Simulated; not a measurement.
Abridged output:

```
Relaxation: its limit of steps is 50 (relax.max_steps)
Pseudopotential: Cu, paw, valence charge 19
Pseudopotential: Zn, paw, valence charge 12
Pseudopotential: Sn, paw, valence charge 14
Pseudopotential: S, paw, valence charge 6
Crystal: 8 atoms, lattice volume = 159.811 Å³
Basis set: ecut = 420 eV, 3111 PW (Γ), exchange–correlation on 90×90×90 points (8 copies of the dense FFT grid, shifted against one another)
Bands: 53, of which v1, the nominal top of the filled ones, is band 44 counted from 1 (43 counted from 0)
Symmetry: 2 space group operations
k-points: 205 of 729 (time reversal used)
Functional: x = pbe(κ = 0.804, μ = 0.2195149727645171), c = pbe(β = 0.06672455060314922)
SCF iter   1: F=—  HF=-26205.526896 eV  |F-HF|=—  |Δ(HF+E_count)|=         —  Δρ=1.17e-3  dr2=1.68e-3  ethr=1.77e-3  ⟨swp⟩=6.9  Hψ=44886  notcnv=0  defer=146
SCF iter   2: F=—  HF=-26205.527534 eV  |F-HF|=—  |Δ(HF+E_count)|=   6.38e-4  Δρ=1.32e-3  dr2=1.57e-3  ethr=1.91e-6  ⟨swp⟩=2.8  Hψ=21975  notcnv=0  defer=427
SCF 1 converged in 11 iterations: F = -26205.527536 eV  dr2 = 3.54e-10
relax step   1: F+E_penalty+E_count = -26205.52753557 eV  Δ(F+E_penalty+E_count) = +0.000e0 eV  max|allowed force component| = 6.557e-2 eV/Å  Δτ_max = 0.0000 Å  (11 SCF iters, accepted)
Crystal: 8 atoms, lattice volume = 159.811 Å³
SCF iter   1: F=—  HF=-26205.528221 eV  |F-HF|=—  |Δ(HF+E_count)|=         —  Δρ=4.57e-4  dr2=1.84e-4  ethr=1.98e-7  ⟨swp⟩=2.0  Hψ=32361  notcnv=0  defer=700
SCF iter   2: F=—  HF=-26205.528218 eV  |F-HF|=—  |Δ(HF+E_count)|=   3.48e-6  Δρ=3.37e-4  dr2=1.08e-4  ethr=1.98e-7  ⟨swp⟩=2.0  Hψ=18820  notcnv=0  defer=700
SCF 2 converged in 10 iterations: F = -26205.528249 eV  dr2 = 1.24e-10
relax step   2: F+E_penalty+E_count = -26205.52824867 eV  Δ(F+E_penalty+E_count) = -7.131e-4 eV  max|allowed force component| = 1.994e-2 eV/Å  Δτ_max = 0.0061 Å  (10 SCF iters, accepted)
Crystal: 8 atoms, lattice volume = 159.811 Å³
SCF iter   1: F=—  HF=-26205.528283 eV  |F-HF|=—  |Δ(HF+E_count)|=         —  Δρ=2.19e-4  dr2=4.20e-5  ethr=3.87e-7  ⟨swp⟩=2.1  Hψ=21657  notcnv=0  defer=700
SCF iter   2: F=—  HF=-26205.528297 eV  |F-HF|=—  |Δ(HF+E_count)|=   1.37e-5  Δρ=1.73e-4  dr2=2.87e-5  ethr=4.78e-8  ⟨swp⟩=2.0  Hψ=21526  notcnv=0  defer=700
SCF 3 converged in 9 iterations: F = -26205.528324 eV  dr2 = 2.17e-10
[...]
Fermi energy:    8.271033 eV
--- Forces (eV/Å), atoms counted from 1 ---
  atom   1  Cu     0.00000000     0.00000000     0.00016174
  atom   2  Cu     0.00000000     0.00000000     0.00366193
  atom   3  Zn     0.00000000     0.00000000    -0.00251777
  atom   4  Sn     0.00000000     0.00000000    -0.00026302
  atom   5  S      0.00043178    -0.00082862    -0.00216876
  atom   6  S      0.00149665    -0.00299991     0.00164816
  atom   7  S     -0.00043178     0.00082862    -0.00216876
  atom   8  S     -0.00149665     0.00299991     0.00164816
--- Stress (GPa, compression-positive) ---
        2.135604       0.007953       0.000000
        0.007953       1.352496       0.000000
        0.000000       0.000000       1.361333
  P = ⅓ Tr σ = 1.6165 GPa (16.165 kbar)
--- Relaxed structure (3 steps of the walk, 3 accepted, 0 SCFs on fresh bases) ---
  atoms:
    - { symbol: Cu, position: [-0.0001229166259000578, -0.0001229166259000578, 0.0] }
    - { symbol: Cu, position: [0.7504893592632673, 0.2504893592632675, 0.5] }
    - { symbol: Zn, position: [0.2495194952222676, 0.7495194952222675, 0.5] }
    - { symbol: Sn, position: [0.5001428090022012, 0.5001428090022012, 0.0] }
    - { symbol: S, position: [0.37112315652539574, 0.8973526343339474, 0.009474393680928284] }
    - { symbol: S, position: [0.10434535247480314, 0.11112499605082027, 0.47450049256587434] }
    - { symbol: S, position: [0.8878782406530192, 0.36164876284446734, 0.9905256063190717] }
    - { symbol: S, position: [0.6366245034849458, 0.6298448599089288, 0.5254995074341257] }
```

Question: What was computed, and what are the main results?

Answer: ZnCu2SnS4, 8 atoms in the cell, with PBE, scalar-relativistic without spin-orbit coupling. The last SCF converged to F = -26205.528324 eV, or -3275.6910 eV per atom, at a pressure of 1.62 GPa. The total energy compares only with runs of the same code, potentials and settings.

The cells carry an imposed strain or load. Stability against distortions was not tested. The final runs are not spin-polarised. The cell was made from ZnCu2SnS4 (space group I-4, No. 82) by this change: uniaxial strain ε_xx = −2.25 %.

Keys are those of the program.
